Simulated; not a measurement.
Start of a relaxation of Ag-slab on hBN (a run towards one local minimum of the spacing) (the planes next to the gap being B/N below and Ag above; layers strained to one cell):

```
CELL_PARAMETERS angstrom
      7.52646     0.00000     0.00000
     -3.76323     6.51810     0.00000
      0.00000     0.00000    28.14900
ATOMIC_POSITIONS crystal
  B  0.11111 0.22222 0.31973
  B  0.11111 0.55556 0.31973
  B  0.11111 0.88889 0.31973
  B  0.44444 0.22222 0.31973
  B  0.44444 0.55556 0.31973
  B  0.44444 0.88889 0.31973
  B  0.77778 0.22222 0.31973
  B  0.77778 0.55556 0.31973
  B  0.77778 0.88889 0.31973
  N  0.22222 0.11111 0.31973
  N  0.22222 0.44444 0.31973
  N  0.22222 0.77778 0.31973
  N  0.55556 0.11111 0.31973
  N  0.55556 0.44444 0.31973
  N  0.55556 0.77778 0.31973
  N  0.88889 0.11111 0.31973
  N  0.88889 0.44444 0.31973
  N  0.88889 0.77778 0.31973
  Ag 0.23810 0.04762 0.42986
  Ag 0.38095 0.47619 0.42986
  Ag 0.52381 0.90476 0.42986
  Ag 0.66667 0.33333 0.42986
  Ag 0.80952 0.76190 0.42986
  Ag 0.95238 0.19048 0.42986
  Ag 0.09524 0.61905 0.42986
  Ag 0.04762 0.80952 0.51333
  Ag 0.19048 0.23810 0.51333
  Ag 0.33333 0.66667 0.51333
  Ag 0.47619 0.09524 0.51333
  Ag 0.61905 0.52381 0.51333
  Ag 0.76191 0.95238 0.51333
  Ag 0.90476 0.38095 0.51333
  Ag 0.00000 0.00000 0.59681
  Ag 0.14286 0.42857 0.59681
  Ag 0.28571 0.85714 0.59681
  Ag 0.42857 0.28572 0.59681
  Ag 0.57143 0.71429 0.59681
  Ag 0.71429 0.14286 0.59681
  Ag 0.85714 0.57143 0.59681
  Ag 0.23810 0.04762 0.68029
  Ag 0.38095 0.47619 0.68029
  Ag 0.52381 0.90476 0.68029
  Ag 0.66667 0.33333 0.68029
  Ag 0.80952 0.76190 0.68029
  Ag 0.95238 0.19048 0.68029
  Ag 0.09524 0.61905 0.68029
```

These are PBE+D3(BJ) (plane waves to 420 eV, PAW) values and carry that method's errors. No spin–orbit coupling. Its k-point mesh 5×5×1, Fermi–Dirac width 0.05 eV. A dipole correction is on.

Held fixed: the whole cell; x and y of atoms 33, 34, 35, 36, 37, 38, 39, 40, 41, 42, 43, 44, 45, 46 are held; free forces relaxed under 0.02 eV/Å.

### Question
What does it relax into, and how much energy is released?

### Answer
The energy falls by 0.129 eV, and the end has space group P3, which the start had and the run cannot lower; the largest move of an atom within the cell is 0.161 Å (N17).

```
CELL_PARAMETERS angstrom
      7.52646     0.00000     0.00000
     -3.76323     6.51810     0.00000
      0.00000     0.00000    28.14900
ATOMIC_POSITIONS crystal
  B  0.11125 0.22231 0.31472
  B  0.11109 0.55548 0.31437
  B  0.11107 0.88875 0.31472
  B  0.44456 0.22225 0.31441
  B  0.44452 0.55560 0.31437
  B  0.44440 0.88891 0.31437
  B  0.77775 0.22231 0.31441
  B  0.77769 0.55544 0.31441
  B  0.77769 0.88893 0.31472
  N  0.22225 0.11102 0.31458
  N  0.22230 0.44445 0.31415
  N  0.22214 0.77770 0.31415
  N  0.55560 0.11113 0.31399
  N  0.55554 0.44440 0.31399
  N  0.55555 0.77786 0.31415
  N  0.88898 0.11124 0.31458
  N  0.88887 0.44446 0.31399
  N  0.88876 0.77775 0.31458
  Ag 0.23818 0.04785 0.43146
  Ag 0.38097 0.47633 0.43163
  Ag 0.52367 0.90464 0.43163
  Ag 0.66667 0.33333 0.43177
  Ag 0.80968 0.76182 0.43146
  Ag 0.95215 0.19032 0.43146
  Ag 0.09536 0.61903 0.43163
  Ag 0.04762 0.80957 0.51645
  Ag 0.19043 0.23805 0.51645
  Ag 0.33333 0.66667 0.51655
  Ag 0.47607 0.09517 0.51651
  Ag 0.61910 0.52393 0.51651
  Ag 0.76195 0.95238 0.51645
  Ag 0.90483 0.38090 0.51651
  Ag 0.00000 0.00000 0.60039
  Ag 0.14286 0.42857 0.60043
  Ag 0.28571 0.85714 0.60043
  Ag 0.42857 0.28571 0.60041
  Ag 0.57143 0.71429 0.60043
  Ag 0.71429 0.14286 0.60041
  Ag 0.85714 0.57143 0.60041
  Ag 0.23810 0.04762 0.68558
  Ag 0.38095 0.47619 0.68559
  Ag 0.52381 0.90476 0.68559
  Ag 0.66667 0.33333 0.68558
  Ag 0.80952 0.76190 0.68558
  Ag 0.95238 0.19048 0.68558
  Ag 0.09524 0.61905 0.68559
```
